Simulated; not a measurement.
What biaxial strain −2.42 %, plane normal [001], relaxed out of plane does to HfO2

The reference is HfO2 (space group P4_2/nmc, No. 137; a = 3.568 Å, c = 5.167 Å). Axes: x, y, z lie along a, b, c of the conventional cell.

One thing is altered: compressive biaxial strain of 2.42 % in the plane normal to [001], as in epitaxy on a mismatched substrate; the out-of-plane cell vector and the atoms relax.

Level of theory: PBEsol/PAW, no spin-orbit coupling, earlier PAW set. Settings: 9×9×7 k-points, 0.05 eV Fermi–Dirac smearing.

- Volume per atom: 10.57 Å³ (base 10.96 Å³)
- Shortest interatomic distance: 2.036 Å (base 2.062 Å)
- Pressure (mean of the normal stresses, compression positive): 10.26 GPa (base 0.00 GPa)
- Band gap: 4.51 eV (base 4.57 eV)
- Gap character: indirect, A → Γ (base indirect, A → Γ)
- Width of the top valence band: 1.19 eV (base 1.02 eV)
- Electron mass (principal values): 0.74, 0.74, 1.0 mₑ (at Γ) (base 0.79, 0.80, 0.94 mₑ (at Γ))
- Out-of-plane strain: +1.30 %
- Ratio −ε⊥/ε∥: 0.54

Final structure (turned so that z lies along the plane normal):

```
CELL_PARAMETERS angstrom
      3.48120     0.00000     0.00000
      0.00000     3.48120     0.00000
      0.00000     0.00000     5.23360
ATOMIC_POSITIONS crystal
  Hf 0.00000 0.00000 0.00000
  Hf 0.50000 0.50000 0.50000
  O  0.00000 0.50000 0.20192
  O  0.00000 0.50000 0.70192
  O  0.50000 0.00000 0.29808
  O  0.50000 0.00000 0.79808
```

Spin-orbit coupling, missing from the scalar runs, can matter with Hf. Effective masses come from finite differences of ±0.01 Å⁻¹. Whether these cells are dynamically stable was not tested. This is not the structure that HfO2 has at room temperature and ambient pressure.
